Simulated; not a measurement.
```xyz
16
Lattice="0.0056 5.8982 5.8982 5.8982 0.0056 5.8982 5.8982 5.8982 0.0056" Properties=species:S:1:pos:R:3 pbc="T T T"
In     0.0086    -0.0008     0.0086
Al     2.9474     2.9489     0.0025
Al     2.9420    -0.0043     2.9420
In     5.9069     2.9605     2.9511
Al     0.0025     2.9489     2.9474
Al     2.9552     5.9015     2.9552
In     2.9511     2.9605     5.9069
Al     5.9008     5.8993     5.9008
As     1.5382     1.5377     1.5382
As     4.2934     4.4250     1.4787
As     4.3553     1.4090     4.3553
As     7.4364     4.4901     4.4896
As     1.4787     4.4250     4.2934
As     4.4273     7.3736     4.4273
As     4.4896     4.4901     7.4364
As     7.3769     7.2453     7.3769
```

The mixing enthalpy is taken against the end members in the zinc blende type, relaxed in the same cell and mesh.

Values marked by level come from PBE (plane waves to 420 eV, PAW); HSE06 (plane waves to 420 eV, PAW). Geometries and values that name no level are of the first. Scalar-relativistic, without spin–orbit coupling; PBE gaps are too small against experiment. Its k-point mesh 4×4×4, Fermi–Dirac width 0.01 eV. HSE06 ran on meshes of its own (3×3×3); its edges and gaps are taken over the mesh and over extra points off it, mostly where PBE has its edges.

### Question
Give the composition and order of this alloy cell, and its volume, bond lengths, mixing enthalpy and gap.

### Answer
A 16-atom cell of (Al,In)As started in the zinc blende structure, site fractions Al 0.625, In 0.375, short-range order -0.07 in the first shell of the mixed sites (0 is random, a negative value favours unlike neighbours), space group R3m at the end, an ordered arrangement that its symmetry holds.
The volume per atom is 25.61 Å³, the Al–As bonds is 2.510 Å on average, from 2.448 to 2.553 (20) and the As–In bonds comes out as 2.630 Å on average, from 2.605 to 2.654 (12). The mixing enthalpy per site of the mixed sublattice is 47 meV. The departure of the mean lattice parameter from Vegard's line is under 0.15 %, inside the noise of the relaxations. The PBE gap over the mesh and listed points off it is 0.70 eV and the HSE06 gap (3×3×3 mesh) is 1.47 eV.
